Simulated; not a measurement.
A series of runs on Sr2H3NO6 (P-62m, 12 atoms in the cell)

```yaml
crystal:
  lattice:
    - [6.60568, 0.00000, 0.00000]
    - [-3.30284, 5.72069, 0.00000]
    - [0.00000, 0.00000, 3.55957]
  atoms:
    - { symbol: Sr, position: [0.66667, 0.33333, 0.00000] }
    - { symbol: Sr, position: [0.33333, 0.66667, 0.00000] }
    - { symbol: O, position: [0.00000, 0.19000, 0.00000] }
    - { symbol: O, position: [0.19000, 0.00000, 0.00000] }
    - { symbol: O, position: [0.81000, 0.81000, 0.00000] }
    - { symbol: N, position: [0.00000, 0.00000, 0.00000] }
    - { symbol: O, position: [0.45320, 0.45320, 0.50000] }
    - { symbol: O, position: [0.00000, 0.54680, 0.50000] }
    - { symbol: O, position: [0.54680, 0.00000, 0.50000] }
    - { symbol: H, position: [0.32910, 0.32910, 0.50000] }
    - { symbol: H, position: [0.00000, 0.67090, 0.50000] }
    - { symbol: H, position: [0.67090, 0.00000, 0.50000] }
```

Base run A: PBEsol, default PAW files made with PBE, self-consistent single point.

Its settings: basis.ecutwfc = 420 eV; kpoints.mp_grid.grid = 6 6 9; hamiltonian.xc = pbesol; hamiltonian.pseudopotentials = {kind: paw} (the program's default PAW files); scf.occupations.method = gaussian; scf.occupations.width = 0.1 eV.

The starting cell comes from a database of published, mostly measured structures (it also holds non-ambient and calculated ones), without a prior relaxation at this level. Its lattice was rescaled by a random factor within 2.5 % of one. The O–H bonds are too short, as is usual for hydrogen positions from X-ray diffraction. They cause the large forces and most of the base run's pressure of about 11 GPa, which therefore doesn't show how far the cell is from its equilibrium volume. Scaling the lattice keeps the fractional positions, so it also stretches the O–H and N–O bonds, and the changes in energy and pressure aren't those of a relaxed crystal. The program's pressure includes its estimate of the finite-basis (Pulay) stress.

ΔF is the free energy per atom less that of run A. 

The first pressure column holds the program's estimate of the finite-basis (Pulay) stress, which hides part of the cutoff error; the other is without it.

In some runs the Pulay estimate is large (up to 71 GPa), a sign of a cutoff far from converged.

Runs:
- B: lattice scaled by 0.97
- C: lattice scaled by 0.97; basis.ecutwfc: 420 eV → 250 eV
- D: lattice scaled by 0.985
- E: lattice scaled by 0.985; basis.ecutwfc: 420 eV → 250 eV
- F: lattice scaled by 1.015
- G: lattice scaled by 1.015; basis.ecutwfc: 420 eV → 250 eV
- H: lattice scaled by 1.03
- I: lattice scaled by 1.03; basis.ecutwfc: 420 eV → 250 eV
- J: basis.ecutwfc: 420 eV → 250 eV

```tsv
run	ΔF (meV/atom)	pressure (GPa)	largest force (eV/Å)	gap on the mesh (eV)	pressure at a fixed set of plane waves (GPa)
A	0.00	11.07	12.855	3.201	10.33
B	108.0	25.30	16.364	3.483	24.46
C	1155.3	23.99	16.129	3.504	-46.86
D	44.0	17.54	14.536	3.341	16.75
E	1093.6	16.51	14.224	3.401	-51.28
F	-26.5	5.69	11.306	3.065	4.99
G	1028.6	5.20	10.945	3.177	-57.05
H	-37.6	1.23	9.888	2.932	0.56
I	1017.2	1.03	9.535	3.071	-58.60
J	1051.7	10.36	12.482	3.248	-54.59
```

Run G against A: The free energy goes up by 1.03 eV/atom, the pressure goes from 11.07 to 5.20 GPa, the largest force goes from 12.855 to 10.95 eV/Å and the gap on the mesh goes from 3.201 to 3.177 eV.

Run B against A: The free energy rises by 108 meV/atom, the pressure goes from 11.07 to 25.30 GPa, the largest force goes from 12.855 to 16.36 eV/Å and the gap on the mesh goes from 3.201 to 3.483 eV.

Keys are those of the program.
